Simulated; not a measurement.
Adsorption energy and surface dipole of H on the 1x1 (100) surface of rock-salt TiC (cut with top plane C + Ti), one in a 2x2 cell, started at the site 'top C', worked from the runs' numbers; total energies count from the potentials' own zero.

Host crystal: rock-salt TiC, a metal or without a clear band gap (PBE).

Computed with PBE (plane waves to 420 eV, PAW).

Set-up: 33 atoms, 6.6 Å thick at the start under the adsorbate (thin: gaps and levels are the slab's own); mesh 5x5x1; 0.1 eV smearing; dipole correction on; 16 atoms held, the rest relaxed; symmetry of the start imposed; no spin, no spin-orbit, no U, no dispersion correction. At the end it is bonded to C. In PBE it is, or lies within 0.03 eV of, the lowest of the starts that converged.

| quantity | value |
|---|---|
| slab with the adsorbate | -44044.934 eV |
| clean slab, same cell and mesh | -44028.594 eV |
| reference, ½ H2(g) | -15.872 eV |
| area of the cell | 37.55 Å² |
| change of the step from the bottom to the top vacuum level | -0.674 eV |

What is the adsorption energy against this reference?

E(slab + adsorbate) − E(slab) − E(reference) = -0.47 eV, so in this state the adsorbate is more stable than in the reference, at a coverage of 2.66 a nm².

What dipole does adsorption add to the slab along the outward normal (Helmholtz relation, ε₀ = 0.005526 e/(V·Å))?

p = −ε₀·A·ΔV = 0.140 e·Å = 0.67 D; its positive end points to the vacuum, which lowers the vacuum level.
